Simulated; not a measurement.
S on the 1x1 (111) surface of fcc Pt, one in a 2x2 cell, started at the site 'hollow Pt-Pt-Pt over Pt at depth 2.3 Å'

All values below come from PBE (plane waves to 420 eV, PAW).

Slab: 17 atoms, 6.9 Å thick at the start under the adsorbate (thin: gaps and levels are the slab's own); k 6x6x1, smearing 0.1 eV, dipole-corrected; 8 atoms held, the rest relaxed; start symmetry kept, larger cells not searched; no spin, no spin-orbit, no U, no dispersion correction. At the end it is bonded to 3 Pt. In PBE this state lies 0.21 eV over the lowest of the starts that converged ('bridge Pt-Pt (span 2.8 Å)').

```yaml
adsorption energy against ⅛ S8(g): -1.69 eV
work_function_of_the_top_face: 5.04 eV
change_of_the_work_function: -0.64 eV
change_of_the_step_from_the_bottom_to_the_top_vacuum_level_against_the_clean_slab: -0.64 eV
energy_released_by_relaxation: 0.51 eV
height of the binding atom over the mean of the host atoms within 0.3 Å of the top one: 1.591 Å
nearest_host_atoms_of_the_binding_atom: Pt at 2.27 Å, Pt at 2.27 Å, Pt at 2.27 Å
largest_move_of_a_host_atom: 0.09 Å
cost: roughly 4 core-minutes
```

A negative adsorption energy means that the adsorbate is more stable on the surface than in its reference.
